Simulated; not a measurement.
**ZnS: response to strain**

The reference is ZnS in the zinc blende structure (space group F-43m, No. 216).

```
CELL_PARAMETERS angstrom
      0.00000     2.72172     2.72172
      2.72172     0.00000     2.72172
      2.72172     2.72172     0.00000
ATOMIC_POSITIONS crystal
  S  0.75000 0.75000 0.75000
  Zn 0.00000 0.00000 0.00000
```

Cartesian axes are those of the cell as printed.

Strains are applied to the cell and any free atomic positions relax; under biaxial strain the out-of-plane vector relaxes too; under stress the whole cell relaxes.

The values are results of PBE (PAW; 420 eV plane waves; no spin-orbit coupling), not measurements.

Notes on the quantities. energy relative to the base: free energy F; pressure: mean of the normal stresses, compression positive.

```tsv
case	energy relative to the base	band gap	pressure
base	0 meV/atom	2.02 eV	0.01 GPa
biaxial strain −1.25 %, plane normal [001], relaxed out of plane	+1.8 meV/atom	2.03 eV	0.77 GPa
isotropic strain +1.88 %	+13 meV/atom	1.78 eV	-3.43 GPa
uniaxial strain ε_xx = −0.38 %	+0.1 meV/atom	2.02 eV	0.27 GPa
uniaxial strain ε_yy = +0.56 %	+0.2 meV/atom	1.98 eV	-0.38 GPa
uniaxial stress, 1 GPa compression along z	+1.2 meV/atom	1.98 eV	–
```

Stability under load was not tested beyond the relaxation.
